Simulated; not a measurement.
TiC: response to strain

Take TiC in the rock salt structure (space group Fm-3m, No. 225; a = 4.3278 Å; relaxed with 0.1 eV smearing) as the base. Axes: x, y, z lie along the cube axes.

Strains are applied to the cell and any free atomic positions relax; under biaxial strain the out-of-plane vector relaxes too.

Calculations: r2SCAN, PAW, 500 eV (scalar-relativistic without spin-orbit coupling).

Candidates:
(a) biaxial strain −0.42 %, plane normal [111], relaxed out of plane
(b) biaxial strain −2.50 %, plane normal [111], relaxed out of plane
(c) biaxial strain −2.08 %, plane normal [111], relaxed out of plane

Order them by out-of-plane strain, highest first.

(b) biaxial strain −2.50 %, plane normal [111], relaxed out of plane (+1.35 %), (c) biaxial strain −2.08 %, plane normal [111], relaxed out of plane (+1.12 %), (a) biaxial strain −0.42 %, plane normal [111], relaxed out of plane (+0.22 %)

Stability against distortions was not tested. The final runs are not spin-polarised.
